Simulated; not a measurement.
Starting structure for Cl on the 1x1 (100) surface of rock-salt HfC (cut with top plane C + Hf), one in a 1x1 cell, started at the site 'hollow C-C-Hf-Hf'.

```
CELL_PARAMETERS angstrom
      3.28895     0.00000     0.00000
      0.00000     3.28895     0.00000
      0.00000     0.00000    26.00000
ATOMIC_POSITIONS crystal
  C  0.00000 0.00000 0.36554
  Hf 0.50000 0.50000 0.36923
  C  0.50000 0.50000 0.45506
  Hf 0.00000 0.00000 0.45608
  C  0.00000 0.00000 0.54494
  Hf 0.50000 0.50000 0.54392
  C  0.50000 0.50000 0.63446
  Hf 0.00000 0.00000 0.63077
  Cl 0.00000 0.50000 0.71984
```

Calculation: PBE (plane waves to 420 eV, PAW).

Set-up: 9 atoms, 7.0 Å thick at the start under the adsorbate (thin: gaps and levels are the slab's own); mesh 8x8x1; 0.1 eV smearing; dipole correction on; 4 atoms held, the rest relaxed; symmetry of the start imposed; no spin, no spin-orbit, no U, no dispersion correction. Held atoms (counted from 1): 1, 2, 3, 4.

Question: Which atoms move most when this structure relaxes, how far, and what energy is gained?

Answer: the energy falls by 0.49 eV. At the end it is bonded to Hf. In PBE it is, or lies within 0.03 eV of, the lowest of the starts that converged. Moves over a fifth of the largest (Å, atoms counted from 1):

| atom | Δx | Δy | Δz |
|---|---|---|---|
| Hf8 | 0.00 | 0.00 | 0.21 |
| C7 | 0.00 | 0.00 | -0.15 |
| Cl9 | 0.00 | 0.00 | -0.05 |

Path of the relaxation:

```json
[
 {"step": "1", "E − E_final (eV)": "0.488", "largest force component (eV/Å)": "2.954"},
 {"step": "2", "E − E_final (eV)": "0.097", "largest force component (eV/Å)": "1.380"},
 {"step": "3", "E − E_final (eV)": "0.001", "largest force component (eV/Å)": "0.142"},
 {"step": "4", "E − E_final (eV)": "0.000", "largest force component (eV/Å)": "0.052"},
 {"step": "5", "E − E_final (eV)": "0.000", "largest force component (eV/Å)": "0.003"}
]
```
